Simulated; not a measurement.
Starting structure for a constructed model of the (111)A surface of zinc-blende BN, B-terminated, 2x2 Al adatom at T4 (bottom of the slab: 3 H on 4 bottom sites).

```xyz
44
Lattice="5.1263 0.0000 0.0000 -2.5631 4.4395 0.0000 0.0000 0.0000 28.0000" Properties=species:S:1:pos:R:3 pbc="T T T"
N      0.0000     0.0000     9.3130
N      2.5631     0.0000     9.3130
N     -1.2816     2.2197     9.3130
N      1.2816     2.2197     9.3130
B      1.2816     0.7399     9.8362
B      3.8447     0.7399     9.8362
B      0.0000     2.9597     9.8362
B      2.5631     2.9597     9.8362
N      1.2816     0.7399    11.4058
N      3.8447     0.7399    11.4058
N      0.0000     2.9597    11.4058
N      2.5631     2.9597    11.4058
B      0.0000     1.4798    11.9290
B      2.5631     1.4798    11.9290
B     -1.2816     3.6996    11.9290
B      1.2816     3.6996    11.9290
N      0.0000     1.4798    13.4986
N      2.5631     1.4798    13.4986
N     -1.2816     3.6996    13.4986
N      1.2816     3.6996    13.4986
B      0.0000     0.0000    14.0218
B      2.5631     0.0000    14.0218
B     -1.2816     2.2197    14.0218
B      1.2816     2.2197    14.0218
N      0.0000     0.0000    15.5914
N      2.5631     0.0000    15.5914
N     -1.2816     2.2197    15.5914
N      1.2816     2.2197    15.5914
B      1.2816     0.7399    16.1146
B      3.8447     0.7399    16.1146
B      0.0000     2.9597    16.1146
B      2.5631     2.9597    16.1146
N      1.2816     0.7399    17.6842
N      3.8447     0.7399    17.6842
N      0.0000     2.9597    17.6842
N      2.5631     2.9597    17.6842
B      0.0000     1.4798    18.2074
B      2.5631     1.4798    18.2074
B     -1.2816     3.6996    18.2074
B      1.2816     3.6996    18.2074
H      0.0000     0.0000     8.2330
H      2.5631     0.0000     8.2330
H     -1.2816     2.2197     8.2330
Al     1.2816     0.7399    19.7670
```

Computed with PBE (plane waves to 420 eV, PAW).

Set-up: 44 atoms, 11.5 Å thick at the start with caps and adatoms (thin: gaps and levels are the slab's own); mesh 5x5x1; 0.025 eV smearing; dipole correction on; 8 atoms held, the rest relaxed; start symmetry kept, larger cells not searched; no spin, no spin-orbit, no U. Held atoms (counted from 1): 9, 10, 11, 12, 13, 14, 15, 16.

**Question.** Which atoms move most when this structure relaxes, how far, and what energy is gained?

**Answer.** the energy falls by 1.07 eV. In PBE it is, or lies within 0.01 eV a 1x1 cell of, the lowest of the 2 structures of its composition computed so far; subsurface sites and larger cells were not tried. Moves over a fifth of the largest (Å, atoms counted from 1):

```
atom     Δx     Δy     Δz
----  -----  -----  -----
B40    0.00   0.00  -0.26
H41   -0.02   0.01   0.09
H42    0.02   0.01   0.09
H43    0.00  -0.02   0.09
B5     0.00   0.06  -0.02
B7     0.05  -0.03  -0.02
B8    -0.05  -0.03  -0.02
B37    0.03  -0.01   0.05
B38   -0.03  -0.01   0.05
Al44   0.00   0.00   0.06
B39    0.00   0.03   0.05
```

Path of the relaxation:

```tsv
step	E − E_final (eV)
1	1.068
2	0.332
3	0.027
4	0.002
5	0.000
6	0.000
```
